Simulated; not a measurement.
## Mg3Sb2, pressure series

Consider Mg3Sb2 (space group P-3m1, No. 164).

```
Mg3Sb2
1.0
    4.59592     0.00000     0.00000
   -2.29796     3.98018     0.00000
    0.00000     0.00000     7.27158
Sb Mg
2 3
Cartesian
  0.00000   2.65345   1.64194
  2.29796   1.32673   5.62964
  0.00000   0.00000   0.00000
  0.00000   2.65345   4.59831
  2.29796   1.32673   2.67327
```

Cell and atoms are relaxed at each pressure.

Levels (PAW): PBE (420 eV, spin-orbit coupling left out); r2SCAN (500 eV, no spin-orbit coupling).

The base cell above is that of PBE; each level relaxes its own structures.

| case | shortest interatomic distance, PBE | shortest interatomic distance, r2SCAN |
|---|---|---|
| pressure −2 GPa | 2.887 Å | 2.854 Å |
| pressure −1 GPa | 2.866 Å | 2.836 Å |
| pressure 0.3 GPa | 2.842 Å | 2.815 Å |
| pressure 0.7 GPa | 2.835 Å | 2.809 Å |
| pressure 1.5 GPa | 2.823 Å | ___ |
| pressure 3 GPa | 2.801 Å | ___ |
| pressure 5 GPa | 2.775 Å | ___ |
| pressure 7.5 GPa | 2.747 Å | ___ |
| pressure 10 GPa | 2.723 Å | 2.703 Å |

Task: What belongs in the blanks?

Result: 
- pressure 1.5 GPa, shortest interatomic distance, r2SCAN: 2.797 Å
- pressure 3 GPa, shortest interatomic distance, r2SCAN: 2.777 Å
- pressure 5 GPa, shortest interatomic distance, r2SCAN: 2.753 Å
- pressure 7.5 GPa, shortest interatomic distance, r2SCAN: 2.726 Å

PBE lies above r2SCAN in every row, by about 0.02 Å to 0.03 Å. They put the cases in the same order.

Load acts through the strain it causes; cell and atoms are relaxed under it. Whether these cells are dynamically stable was not tested. No other phases were tried under pressure. All final runs are without spin polarisation.
